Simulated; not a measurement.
A working input for a (100) slab of BaF2 (cut from a parent of space group no. 225; 12 atoms in the cell) (DFT, PBE, plane waves, PAW files):

Input:
```yaml
# BaF2
crystal:
  lattice:
    - [4.321695, 0.000000, 0.000000]
    - [-4.321695, 4.321695, 0.000000]
    - [0.000000, 0.000000, 26.895000]
  atoms:
    - { symbol: Ba, position: [0.000000, 0.000000, 0.471065] }
    - { symbol: Ba, position: [1.000000, 0.500000, 0.355323] }
    - { symbol: Ba, position: [0.000000, 0.000000, 0.702547] }
    - { symbol: Ba, position: [1.000000, 0.500000, 0.586808] }
    - { symbol: F, position: [0.500000, 0.500000, 0.297453] }
    - { symbol: F, position: [0.500000, 0.000000, 0.297453] }
    - { symbol: F, position: [0.500000, 0.000000, 0.413196] }
    - { symbol: F, position: [0.500000, 0.500000, 0.413196] }
    - { symbol: F, position: [0.500000, 0.500000, 0.528935] }
    - { symbol: F, position: [0.500000, 0.000000, 0.528935] }
    - { symbol: F, position: [0.500000, 0.000000, 0.644677] }
    - { symbol: F, position: [0.500000, 0.500000, 0.644677] }
kpoints:
  mp_grid: { grid: [5, 5, 1] }
hamiltonian:
  xc: pbe
  pseudopotentials: { paw: { folder: ./paw }, kind: paw }
efield:
  axis: 3
  dipole_correction: true
scf:
  occupations: { method: gaussian, width: 0.05 }
output:
  forces: true
  eigenvalues: true
```

The run converged in 26 iterations: free energy E − TS (on the zero of these files) -30282.9776 eV; Fermi level (on the code's own zero) -0.58 eV; largest force (vector length) 2.054 eV/Å. Each of these slips is then made, one at a time:

(1)
```diff
-  occupations: { method: gaussian, width: 0.05 }
+  occupations: { method: gaussian, width: 1.36 }
```

(2)
```diff
-  occupations: { method: gaussian, width: 0.05 }
```

Question: What happens in each case?

Answer: 
(1) A smearing width that is far too large. The run converged in 25 iterations without an error; against the sound input the free energy goes down by 152 meV/atom and the largest force goes from 2.054 to 1.892 eV/Å.

(2) No occupation method given. The program stopped before any SCF iteration.
```
Error: YAML parse error: `scf.occupations.method` is required: fixed only where the cell keeps a band gap throughout the run, explicit beside scf.occupations.values (under evaluate: without them), else a smearing such as fermi_dirac (scf.occupations.width is optional; its entry in the input reference gives the default)
```

The starting cell comes from a database of computed structures (which also holds hypothetical and non-ambient phases and stackings), without a prior relaxation at this level. The slab is cut from that crystal, and its faces are unrelaxed. Its lattice was rescaled in the plane by a random factor within 2.5 % of one. Spin polarisation is off, though cut faces can carry moments; the slab shows no gap. BaF2 itself is a wide-gap insulator, but this slab is polar: one face ends in Ba and the other in F, and the field across it closes the gap. In the base run, forces exceed 1 eV/Å.

Left out of this page: 3 runs of the series outside the window shown, repeating another row's setting, or not comparable.
